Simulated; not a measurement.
fcc Al (0 0 1) on hexagonal La2O3 (0 0 1), 1 H added to 3 surface sites at each interface (film strained to the substrate, started from cuts of the bulks and a machine-learned relaxation)

A periodic stack without vacuum, fcc Al (0 0 1) on hexagonal La2O3 (0 0 1), 1 H added to 3 surface sites at each interface (film strained to the substrate, started from cuts of the bulks and a machine-learned relaxation): substrate slab O21La12, film Al30H2, surface cells [[-1, 2], [-1, -1]] and [[1, 3], [-2, -1]], film strained by -2.5 and +1.3 %, outermost planes O/O and Al/Al as cut, which need not be the usual terminations and can put a slab off its formula.

The start was prepared with a machine-learned potential, and the result is one local minimum, with the in-plane cell held and forces under 0.04 eV/Å; the film can end far from its bulk form.

Method: PBE (plane waves to 420 eV, PAW). No spin–orbit coupling; the runs are not spin-polarised; PBE gaps are too small against experiment. Its k-point mesh 3×7×1, Fermi–Dirac width 0.05 eV.

- interface area: 40.3 Å²
- period: 26.25 Å
- gaps along the normal between the outermost atoms at the two interfaces, H included: 1.22 Å (O to Al) and 0.32 Å (H to O; the Al atoms lie farther from the oxide)
- Al–La contacts across the interfaces within 1.22 times the sum of covalent radii: 18, mean 3.73 Å
- Al–O contacts across the interfaces within 1.22 times the sum of covalent radii: 8, mean 1.80 Å
- H–La contacts across the interfaces within 1.22 times the sum of covalent radii: 1, mean 2.86 Å

```xyz
65
Lattice="10.4260 0.0000 -0.0407 -0.7446 3.8696 0.0258 0.0182 -0.4890 26.2465" Properties=species:S:1:pos:R:3 pbc="T T T"
O      4.0851     2.5499    -0.1648
O      6.6801     0.9297    -0.0072
O     -0.1957     0.3417     0.6946
La     4.4826     1.0419     1.8770
La     7.4105     3.7506     1.9573
La     0.5668     2.4316     1.8555
La     2.1969     0.6900     4.9688
La     5.1744     3.1886     5.0623
La     8.8798     1.9834     5.0691
O      2.9250     2.7566     6.4294
O      6.6815     1.5455     6.4977
O     -0.0320     0.2418     6.4832
O      4.4479     1.0416     4.3041
O      7.3902     3.7134     4.3634
O      0.6807     2.4107     4.2531
O      2.2567     0.7426     2.3917
O      5.1823     3.1542     2.5462
O      8.8032     1.9991     2.5673
La     4.4472     1.0750     8.0752
La     7.3952     3.6547     8.1587
La     0.7252     2.3576     8.0817
La     2.2532     0.6294    11.1895
La     5.1394     3.1895    11.3073
La     8.9970     1.9329    11.2233
O      2.9522     2.7387    12.6156
O      6.1083     1.3537    12.8050
O      0.0898     0.2139    12.3414
O      4.4460     1.0562    10.4415
O      7.3858     3.6342    10.6121
O      0.7464     2.3494    10.4644
O      2.2157     0.6335     8.6649
O      5.1834     3.2193     8.6895
O      8.9018     1.9353     8.7458
Al     9.8777     0.0485    16.9135
Al     3.4806     0.9026    16.4783
Al     7.3449     1.5859    16.8743
Al     1.1423     2.4118    16.6010
Al     5.0338     3.1635    16.5728
Al     0.4750     0.2533    14.0449
Al     5.6150     1.2808    14.4799
Al     9.2937     1.9508    15.1135
Al     2.8322     2.9202    14.3537
Al     7.9320    -0.3102    14.8972
Al     9.8002     0.0072    20.8198
Al     3.4218     0.8418    20.7362
Al     7.4264     1.5571    20.8610
Al     1.0529     2.3817    20.7488
Al     5.0804     3.1393    20.8630
Al     1.4528     0.4578    18.7076
Al     5.3877     1.2144    18.7523
Al     9.4272     1.9666    18.8621
Al     3.0532     2.7811    18.6591
Al     7.7761    -0.3512    18.8264
Al     9.9736    -0.0689    25.1424
Al     3.3605     1.0012    24.7889
Al     7.5504     1.4402    24.9189
Al     1.0587     2.3947    24.5953
Al     5.1745     3.1248    25.0832
Al     1.3677     0.4133    22.7127
Al     5.4712     1.1682    22.9519
Al     9.4263     1.8899    22.8553
Al     3.0812     2.8127    22.7680
Al     7.8494    -0.4181    22.9203
H      2.1773     0.4296    14.0440
H      2.6647    -0.2641    25.7536
```
